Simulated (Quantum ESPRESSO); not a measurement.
Quantum ESPRESSO run on a (001) slab of PtTe2 (cut from a parent of space group no. 164; 3 atoms in the cell): self-consistent single point.

Method: PBE, PseudoDojo fully relativistic norm-conserving (PBE) pseudopotentials (plane waves; Quantum ESPRESSO 7.5).

```yaml
crystal:
  lattice:
    - [4.03000, 0.00000, 0.00000]
    - [-2.01500, 3.49008, 0.00000]
    - [0.00000, 0.00000, 16.65180]
  atoms:
    - { symbol: Te, position: [0.32704, 0.65852, 0.58035] }
    - { symbol: Te, position: [0.67387, 0.34200, 0.41804] }
    - { symbol: Pt, position: [0.99910, 0.99948, 0.50161] }
```

Reference input (self-consistent single point, DFT, PBE, plane waves, GBRV 1.5 ultrasoft (PBE) pseudopotentials): ecutwfc = 40 Ry; ecutrho = 320 Ry; occupations = smearing; smearing = fermi-dirac; degauss = 0.0036749 Ry; mixing_mode = local-TF; potentials = {Te: te_pbe_v1.uspp.F.UPF, Pt: pt_pbe_v1.4.uspp.F.UPF}; K_POINTS = automatic 6 6 1 0 0 0; conv_thr = 1e-10 Ry; mixing_beta = 0.4. This run's input differs from it in these lines:

```diff
@@ -12,4 +12,3 @@
  ntyp = 2,
- ecutwfc = 40,
- ecutrho = 320,
+ ecutwfc = 85,
  occupations = 'smearing',
@@ -24,4 +23,4 @@
 ATOMIC_SPECIES
-Te   127.6000  te_pbe_v1.uspp.F.UPF
-Pt   195.0840  pt_pbe_v1.4.uspp.F.UPF
+Te   127.6000  Te.upf
+Pt   195.0840  Pt.upf
 CELL_PARAMETERS {angstrom}
```

Log, with long lists cut:

```
     Self-consistent Calculation

     iteration #  1     ecut=    85.00 Ry     beta= 0.40

     Threshold (ethr) on eigenvalues was too large:
     Diagonalizing with lowered threshold

     negative rho (up, down):  4.251E-05 0.000E+00

     total energy              =    -680.87274573 Ry
     estimated scf accuracy    <       0.14760797 Ry

     iteration #  2     ecut=    85.00 Ry     beta= 0.40

     negative rho (up, down):  3.737E-08 0.000E+00

     total energy              =    -680.87048364 Ry
     estimated scf accuracy    <       0.03436472 Ry

     iteration #  3     ecut=    85.00 Ry     beta= 0.40

     total energy              =    -680.87342481 Ry
     estimated scf accuracy    <       0.00563209 Ry

   [... 10 blocks of this kind left out ...]

     iteration # 14     ecut=    85.00 Ry     beta= 0.40

     total energy              =    -680.87384707 Ry
     estimated scf accuracy    <          2.7E-10 Ry

     iteration # 15     ecut=    85.00 Ry     beta= 0.40
     End of self-consistent calculation

     the Fermi energy is     1.3925 ev

!    total energy              =    -680.87384707 Ry
     estimated scf accuracy    <          1.2E-11 Ry
     smearing contrib. (-TS)   =      -0.00000050 Ry
     internal energy E=F+TS    =    -680.87384657 Ry

     convergence has been achieved in  15 iterations

     Forces acting on atoms (cartesian axes, Ry/au):

     atom    1 type  1   force =     0.00230590    0.00941461    0.02119397
     atom    2 type  1   force =    -0.00370955   -0.00949528   -0.00035622
     atom    3 type  2   force =     0.00140365    0.00008067   -0.02083775

     Total force =     0.032915     Total SCF correction =     0.000018

          total   stress  (Ry/bohr**3)                   (kbar)     P=        3.07
  -0.00000062  -0.00000481   0.00000979           -0.09       -0.71        1.44
  -0.00000481   0.00003003   0.00003056           -0.71        4.42        4.50
   0.00000979   0.00003056   0.00003329            1.44        4.50        4.90

   JOB DONE.
```

The run converged in 15 iterations. Against the reference run the largest force goes from 0.856 to 0.599 eV/Å and the gap on the mesh goes from 0.960 to 1.016 eV.

The starting cell has typed, rounded lattice constants, without a prior relaxation at this level. The slab is cut from that crystal, and its faces are unrelaxed. Its atoms were displaced at random. Spin-orbit coupling is off. Spin polarisation is off. The slab is a single Te–Pt–Te layer, cut between layers so that no bonds are broken at its faces. The gap is that of this single layer; bulk PtTe2 is a semimetal.

Cost on one core of a shared machine: roughly 7 min.
